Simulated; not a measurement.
## WS2, alloy series

Consider WS2 in the 2H-MoS2 type structure (space group P6_3/mmc, No. 194; a = 3.154 Å, c = 12.137 Å; layered, stacked along the Cartesian z axis).

The other end (x = 1) is ReS$_{2}$ (space group P6_3/mmc, No. 194; a hypothetical phase, not in the database extracts checked; layered, stacked along the Cartesian z axis): 16.69 Å³/atom, gap zero; this end may not be an ambient phase.

Re replaces a fraction x of W; each row is one arrangement (x, atoms in the cell, starting space group or random), fully relaxed.

Level of theory: PBE-D3(BJ) (plane waves to 420 eV, PAW, scalar-relativistic without spin-orbit coupling).

Notes on the quantities. mixing energy: to 0.01 eV only: unlike meshes or grids; against an end that may be hypothetical.

| change | mixing energy | volume per atom |
|---|---|---|
| base | – | 17.43 Å³ |
| x(Re) = 0.25, 12 atoms, P-6m2 | 0.00 eV/atom | 17.31 Å³ |
| x(Re) = 0.25, 12 atoms, Pmm2 | 0.00 eV/atom | 17.32 Å³ |
| x(Re) = 0.5, 12 atoms, Pmma | -0.01 eV/atom | 17.13 Å³ |
| x(Re) = 0.5, 12 atoms, P-3m1 | 0.00 eV/atom | 17.15 Å³ |
| x(Re) = 0.5, 6 atoms, P-6m2 | +0.01 eV/atom | 17.18 Å³ |
| x(Re) = 0.75, 12 atoms, P-6m2 | 0.00 eV/atom | 16.95 Å³ |

These are small ordered cells, not random alloys; other orderings at the same x differ. Spin-orbit coupling, missing from the scalar runs, can matter with W. Stability against distortions was not tested. All final runs are without spin polarisation. An odd electron count without spin: ReW3S8, ReWS4 and Re3WS8. ReS2, ReWS4 and Re3WS8 have a high density of states at the Fermi level and may be magnetic at this level.

The program is a first-principles code.
